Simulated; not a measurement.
Take SnS2 in the CdI2 type structure (space group P-3m1, No. 164; a = 3.626 Å, c = 5.574 Å; layered, stacked along the Cartesian z axis) as the base. Axes: x lies along a and z along c of the hexagonal cell.

All numbers come from PBEsol-D3(BJ) (plane waves to 420 eV, PAW, scalar-relativistic without spin-orbit coupling), earlier PAW set.

Strains are applied to the cell and any free atomic positions relax; under biaxial strain the out-of-plane vector relaxes too.

One change was made to it. Results:

| quantity | base | after |
|---|---|---|
| gap character | indirect, K–Γ (87 % along) → k = (0, 0.455, 1/3) in the run's primitive reciprocal basis | indirect, K–Γ (80 % along) → k = (0, 0.455, -1/3) in the run's primitive reciprocal basis |
| band gap | 0.96 eV | 1.19 eV |

Problem. Name the change that was made.
A) strain tensor (xx, yy, zz, yz, xz, xy) = (−0.89, −2.30, +1.19, +0.90, −1.93, +0.04) %
B) biaxial strain −2.67 %, plane normal [001], relaxed out of plane
C) biaxial strain −4.91 %, plane normal [001], relaxed out of plane

Solution. B, biaxial strain −2.67 %, plane normal [001], relaxed out of plane. For comparison, the band gap in the other runs: strain tensor (xx, yy, zz, yz, xz, xy) = (−0.89, −2.30, +1.19, +0.90, −1.93, +0.04) % gives 1.01 eV; biaxial strain −4.91 %, plane normal [001], relaxed out of plane gives 1.06 eV.

No phonon test of stability was made. k-point labels follow each cell's own Brillouin zone.

The program is a first-principles code.
